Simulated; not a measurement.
BeS (F-43m): ε∞ = 5.383, static ε₀ = 7.245, effective LO energy 83.0 meV, hole mass 0.645 mₑ (band masses from the program with HSE06, rigid bands, cell and atoms relaxed with PBEsol; dielectric constants and zone-centre modes from PBEsol run with an electronic-structure code on its own relaxed cell).

### Question
Work out the Fröhlich coupling α = (1/ε∞ − 1/ε₀) √(m Ry/ħω_LO) and what it means for transport at 300 K.

### Answer
1/ε∞ − 1/ε₀ = 0.0477 and √(m × 13.606 eV/ħω) = 10.3, so α = 0.491; in weak coupling the polaron mass is about m(1 + α/6). By the iterated Boltzmann equation for weak coupling, the polar-phonon-limited mobility is 560 cm²/(V·s) at 300 K (3100 at 200 K, 220 at 400 K).

Model: isotropic Fröhlich coupling of one parabolic band to one effective longitudinal optical (LO) phonon, from the dielectric constants and phonon modes at the zone centre, chosen so that α equals the sum over the polar modes. Acoustic, nonpolar, intervalley and impurity scattering are left out, and they lower the mobility further; with several valleys or bands the averaged mass is a rough stand-in. Semilocal functionals tend to overestimate ε∞, which makes α low and the mobility high.
